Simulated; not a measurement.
Results of r²SCAN (plane waves, PAW) for cubic perovskite BaZrO3.

Settings: plane-wave cutoff 600 eV, 6×6×6 k mesh, finite displacements, scalar-relativistic PAW data made under PBE.

Computed at the level's own relaxed cell.

```
CELL_PARAMETERS angstrom
      4.20502     0.00000     0.00000
      0.00000     4.20502     0.00000
      0.00000     0.00000     4.20502
ATOMIC_POSITIONS crystal
  Ba 0.00000 0.00000 0.00000
  Zr 0.50000 0.50000 0.50000
  O  0.50000 0.00000 0.50000
  O  0.00000 0.50000 0.50000
  O  0.50000 0.50000 0.00000
```

Harmonic phonon frequencies (cm⁻¹; i marks an imaginary mode; at Γ without the LO shift):

```
q point                                            frequencies
-------  -----------------------------------------------------
Γ        0 0 0 104 104 104 198 198 198 199 199 199 495 495 495
```

Note: the relaxation could not lower the start's symmetry, so the cell can be a saddle point above a distorted one.
